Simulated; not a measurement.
Take PbTiO3 in the cubic perovskite structure (space group Pm-3m, No. 221; a = 3.9350 Å) as the base.

All numbers come from r2SCAN, without spin-orbit coupling.

Carriers are added at fixed cell with a uniform background; the Fermi–Dirac width is that of 300 K.

One change was made to it. Results:

The Fermi level relative to the doped band's edge (positive inside the band; to 0.05 eV) amounts to +0.55 eV; the gap between the host's bands grows by 0.06 eV (1.92 eV → 1.98 eV); the gap character is still indirect, X → Γ.

**Question.** What was done to the base?
(A) holes 5.0×10^21 cm⁻³
(B) electrons 3.0×10^21 cm⁻³
(C) holes 1.0×10^22 cm⁻³
(D) electrons 2.0×10^21 cm⁻³
(E) electrons 5.0×10^21 cm⁻³

**Answer.** A, holes 5.0×10^21 cm⁻³. For comparison, the gap between the host's bands in the other runs: electrons 3.0×10^21 cm⁻³ gives 2.24 eV; holes 1.0×10^22 cm⁻³ gives 2.03 eV; electrons 5.0×10^21 cm⁻³ gives 2.45 eV; electrons 2.0×10^21 cm⁻³ gives 2.13 eV.

Charged cell with a jellium background: band edges are those of the host's band count, energies are not comparable with the neutral cell, and many-body gap narrowing is missing. With Pb present, leaving out spin-orbit coupling can change the band edges. Whether these cells are dynamically stable was not tested. The final runs are not spin-polarised. Many cubic perovskites are stable only at high temperature; tilts and polar distortions were not tested. This is not the structure that PbTiO3 has at room temperature and ambient pressure.
